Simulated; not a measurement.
Starting geometry of a relaxation of a model of amorphous Si20O44 on fcc Rh (111), as a machine-learned potential (CHGNet) left it. It is a model cell: composition and starting density were chosen by hand.

```xyz
112
Lattice="8.1247 0.0000 0.0000 0.0000 9.3816 0.0000 0.0000 0.0000 21.8653" Properties=species:S:1:pos:R:3 pbc="T T T"
Rh     8.0820     1.5639     0.3916
Rh     1.3594     3.8413     0.3798
Rh     0.0542     6.1686     0.3529
Rh     1.4025     8.5314     0.2600
Rh     2.8761     1.4555     0.1903
Rh     4.0457     3.7868     0.0297
Rh     2.7314     6.1446     0.2827
Rh     4.0506     8.4435    21.7598
Rh     5.4113     1.5087     0.4112
Rh     6.7347     3.9143     0.3151
Rh     5.3445     6.1595     0.4331
Rh     6.7435     8.6704     0.3095
Rh     1.3928     0.7699     2.4799
Rh     0.0011     3.1368     2.5398
Rh     1.3632     5.4525     2.5331
Rh     0.0117     7.8151     2.4595
Rh     4.0624     0.7391     2.5134
Rh     2.7565     3.0970     2.4324
Rh     4.0461     5.4298     2.5668
Rh     2.7595     7.8056     2.4122
Rh     6.7828     0.7543     2.5636
Rh     5.4169     3.1624     2.4695
Rh     6.7776     5.4616     2.5585
Rh     5.3935     7.8333     2.4347
Rh     0.0684     9.3677     4.7447
Rh     1.3893     2.3520     4.6909
Rh     0.0352     4.6868     4.8068
Rh     1.4119     7.0592     4.6642
Rh     2.7605     9.3649     4.7568
Rh     4.0923     2.3656     4.6920
Rh     2.7224     4.6626     4.7913
Rh     4.1056     7.0521     4.7410
Rh     5.4361     0.0114     4.7741
Rh     6.7791     2.3820     4.7288
Rh     5.4605     4.7104     4.8277
Rh     6.7860     7.0715     4.6842
Rh     0.0299     1.5837     6.8452
Rh     1.4698     3.9584     6.9958
Rh     0.0503     6.3571     6.8101
Rh     1.3923     8.6606     7.0582
Rh     2.7413     1.6197     6.8548
Rh     4.1084     3.9238     6.9529
Rh     2.7258     6.3133     6.8653
Rh     4.0962     8.6645     7.0438
Rh     5.4437     1.6388     6.8926
Rh     6.7934     3.9290     7.0411
Rh     5.4434     6.3019     6.9760
Rh     6.8087     8.6603     6.9243
Si     6.5116     6.9158    12.1457
Si     6.3502     3.2603    14.8311
Si     0.5396     9.0769     9.1953
Si     6.0846     3.8380    11.7140
Si     7.9566     7.2741    19.2737
Si     4.0464     4.5797    18.9281
Si     2.9784     0.6455    13.3663
Si     7.1220     6.0535    14.7590
Si     3.0348     3.2710    11.8093
Si     4.8555     0.7097    15.5654
Si     0.4732     3.3186    16.6577
Si     2.0059     0.9038    16.1589
Si     7.0946     4.4200    18.9958
Si     0.4419     2.8228    10.0320
Si     2.8470     7.2994    19.0180
Si     1.4009     7.7401    11.7727
Si     2.6148     5.5596    16.5539
Si     5.5638     7.9396     9.6305
Si     1.9491     5.4665    13.6302
Si     7.4752     8.5147    16.6356
O      2.5407     4.0153    13.1816
O      3.2699     1.7150    12.1892
O      1.6239     2.2290    17.0249
O      5.2105     2.3104    15.4942
O      1.1729     4.7825    16.5603
O      0.2167     3.6981     8.6538
O      3.8366     3.2798    19.8668
O      7.1402     2.9417    10.8390
O      6.1971     9.3302    16.0558
O      6.2305     4.8144    15.3412
O      0.3458     5.4825    13.9956
O      3.6427     4.5287    17.3184
O      7.8633     2.8066    15.2754
O      1.3038     0.8949    20.9196
O      2.1522     8.8470    12.6612
O      7.3595     3.5336    20.3201
O      4.4971     3.7997    11.2515
O      7.0427     8.7408     9.3556
O      2.0358     1.2469    14.5567
O      0.7243     1.2209     9.8112
O      6.6142     5.3753    11.6016
O      3.9354     8.2896    19.6736
O      2.1196     6.3499    12.2533
O      7.9434     7.6829    12.1110
O      4.3784     8.8886     9.0699
O      7.1965     8.2584    18.2227
O      1.8116     3.4249    10.7248
O      5.6036     5.0735    18.9361
O      4.3944     0.1934    14.0676
O      8.1017     5.7070    18.8600
O      5.4447     7.7718    11.2751
O      7.5662     7.0645    15.9239
O      2.7104     6.9815    17.3807
O      3.0796     5.7614    19.6219
O      5.6335     6.4545     8.9726
O      6.1291     6.8418    13.7240
O      1.3529     7.8255    19.4809
O      7.0766     7.2651    20.6649
O      1.4682     8.0789    10.1726
O      2.8319     5.9166    14.9542
O      7.4072     3.3932    17.7621
O      3.5506     0.4764    16.5537
O      6.1808     3.2262    13.2179
O      0.8032     9.2174    16.4208
```

The numbers are results of PBE, scalar-relativistic without spin-orbit coupling (plane waves to 420 eV, PAW), not measurements. Sampling: a 2×2×1 Γ-centred mesh; Fermi-Dirac width 0.1 eV; no spin polarisation. The cell may change along c alone.

Neighbours within Rh-Rh 3.12 Å, Rh-Si 2.78 Å, Rh-O 2.50 Å, Si-Si 2.60 Å, Si-O 1.92 Å, O-O 1.58 Å count as bonded. Two cations that share two anions don't count as bonded, nor two that share one unless they lie closer than Rh-Rh 3.04 Å, Rh-Si 2.71 Å, Si-Si 2.38 Å.

### Question
What does the relaxation do?

### Answer
The energy falls by 12 meV/atom in 18 steps, and the largest force component goes from 1.24 to 0.018 eV/Å. The calculation finished and met its thresholds. The volume changes by -0.4 %, to 1659.6 Å³ (the energy change holds a step of up to some meV/atom where a fresh plane-wave basis is taken at the new cell). Stress components of up to 1.2 GPa stay. Mean coordination at one set of cut-offs (metal atoms count anions alone where O, N, F or Cl are present; crystal and film together): Rh 0.27 to 0.35, Si 4.00 to 4.00, O 2.09 to 2.18.

### Question
How do the atoms move (Å, apart from the cell's own change and a common shift)?

### Answer

| atom | dx | dy | dz |
|---|---|---|---|
| O84 | 0.43 | 0.39 | 0.14 |
| O74 | 0.00 | -0.47 | -0.20 |
| O98 | -0.15 | 0.17 | -0.21 |
| O86 | 0.07 | -0.21 | -0.20 |
| O75 | -0.12 | 0.03 | 0.26 |
| O96 | -0.01 | -0.13 | 0.24 |
| O80 | -0.06 | 0.01 | 0.24 |
| Si54 | -0.05 | 0.00 | 0.23 |
| O102 | 0.02 | 0.08 | 0.21 |
| Rh6 | 0.04 | 0.04 | 0.22 |
| O88 | -0.05 | -0.17 | 0.13 |
| O91 | 0.06 | 0.11 | 0.15 |
| O94 | 0.04 | 0.19 | -0.01 |
| O83 | -0.11 | 0.13 | -0.02 |
| Rh8 | 0.04 | 0.08 | 0.13 |
| O93 | 0.07 | -0.01 | -0.15 |
| O90 | -0.05 | 0.08 | 0.13 |
| Si62 | -0.02 | -0.16 | -0.02 |
| Rh19 | 0.07 | 0.00 | -0.14 |
| O109 | -0.01 | 0.00 | 0.16 |
| Si51 | 0.10 | -0.12 | -0.02 |
| O103 | -0.09 | -0.09 | -0.08 |
| O112 | -0.01 | -0.03 | -0.15 |
| Si63 | -0.03 | 0.06 | 0.13 |
| Si65 | -0.04 | -0.02 | 0.14 |
| Rh46 | 0.02 | 0.00 | -0.15 |
| Rh11 | 0.10 | 0.06 | -0.09 |
| O101 | -0.03 | 0.00 | 0.14 |
| O108 | -0.01 | -0.07 | 0.13 |
| Rh5 | -0.09 | 0.09 | 0.07 |
| Rh27 | 0.03 | 0.00 | -0.14 |
| O100 | -0.13 | 0.04 | 0.02 |
| Si61 | 0.06 | 0.10 | 0.08 |
| Si66 | 0.02 | -0.06 | -0.12 |
| O87 | 0.02 | 0.13 | -0.01 |
| O107 | 0.04 | -0.12 | 0.00 |
| O105 | -0.06 | 0.01 | 0.11 |
| Si53 | -0.07 | 0.11 | -0.02 |
| O81 | -0.09 | 0.00 | 0.09 |
| O99 | 0.04 | -0.01 | -0.12 |
| Rh44 | 0.02 | -0.06 | -0.10 |
| O72 | -0.09 | 0.05 | -0.06 |
| Rh3 | -0.02 | 0.11 | 0.03 |
| Rh38 | 0.00 | -0.03 | -0.10 |
| Si59 | -0.06 | -0.02 | 0.09 |
| O71 | -0.08 | -0.05 | 0.05 |
| Rh35 | 0.01 | -0.03 | -0.10 |
| Rh12 | 0.03 | -0.09 | 0.05 |
| Rh42 | 0.02 | -0.03 | -0.10 |
| O77 | -0.03 | 0.09 | -0.03 |
| Rh39 | 0.04 | -0.09 | 0.01 |
| Rh40 | 0.01 | -0.03 | -0.09 |
| Rh24 | 0.04 | -0.03 | 0.08 |
| Rh2 | -0.03 | 0.06 | -0.07 |
| Rh16 | 0.04 | -0.02 | 0.09 |
| O82 | 0.05 | -0.03 | 0.08 |
| O73 | -0.03 | -0.04 | 0.08 |
| Rh10 | 0.06 | -0.05 | 0.05 |
| Si68 | -0.04 | 0.07 | -0.05 |
| Rh15 | 0.04 | 0.00 | -0.08 |
| Rh29 | 0.03 | -0.01 | -0.08 |
| O76 | -0.02 | 0.02 | -0.08 |
| Rh41 | 0.05 | -0.08 | -0.01 |
| O95 | -0.05 | -0.05 | -0.05 |
| Rh31 | 0.04 | 0.02 | -0.07 |
| Si55 | -0.03 | 0.07 | -0.03 |
| Si67 | 0.00 | 0.02 | 0.08 |
| Rh47 | 0.02 | -0.04 | -0.06 |
| O106 | -0.07 | 0.01 | -0.03 |
| Si58 | -0.05 | 0.04 | -0.04 |
| Rh1 | 0.00 | -0.02 | -0.07 |
| Rh48 | 0.06 | -0.04 | -0.03 |
| Rh9 | 0.03 | 0.00 | -0.06 |
| Rh22 | 0.02 | -0.06 | 0.01 |
| Rh17 | 0.03 | -0.01 | -0.06 |
| Rh7 | 0.05 | 0.01 | -0.05 |
| O69 | -0.03 | 0.05 | -0.04 |
| O70 | 0.03 | 0.06 | -0.02 |
| O79 | -0.01 | 0.04 | 0.05 |
| O89 | 0.02 | 0.01 | -0.06 |
| O104 | -0.04 | -0.01 | -0.05 |
| Rh13 | 0.01 | -0.03 | 0.06 |
| Rh21 | 0.02 | -0.02 | -0.06 |
| Si57 | -0.02 | 0.04 | -0.04 |
| O85 | -0.02 | 0.04 | -0.04 |
| Rh45 | 0.01 | -0.06 | -0.02 |
| Si50 | -0.05 | 0.04 | -0.02 |
| Rh14 | 0.03 | -0.05 | 0.00 |
| Si60 | -0.04 | 0.03 | -0.04 |
| Si52 | -0.01 | 0.02 | -0.06 |
| Rh36 | 0.02 | -0.04 | 0.04 |
| O111 | 0.03 | 0.04 | -0.03 |
| Rh33 | 0.02 | -0.03 | -0.05 |
| Si56 | -0.05 | 0.03 | -0.01 |
| O97 | -0.05 | 0.00 | -0.03 |
| Rh18 | -0.02 | 0.02 | 0.05 |
| O78 | -0.05 | 0.03 | 0.00 |
| Rh43 | 0.02 | -0.05 | 0.00 |
| Rh34 | 0.03 | -0.04 | -0.02 |
| Si49 | 0.00 | 0.00 | -0.05 |
| O110 | -0.04 | 0.01 | -0.02 |
| Rh26 | 0.03 | -0.02 | -0.03 |
| Rh25 | -0.02 | 0.03 | -0.03 |
| Rh30 | 0.02 | -0.04 | 0.01 |
| Rh32 | 0.01 | -0.03 | -0.03 |
| Rh4 | -0.01 | 0.03 | 0.02 |
| Rh37 | 0.03 | 0.01 | 0.02 |
| Si64 | 0.01 | 0.02 | 0.03 |
| Rh20 | 0.00 | -0.02 | 0.02 |
| Rh28 | 0.02 | -0.02 | 0.00 |
| Rh23 | 0.02 | -0.01 | -0.02 |
| O92 | 0.00 | 0.01 | -0.02 |
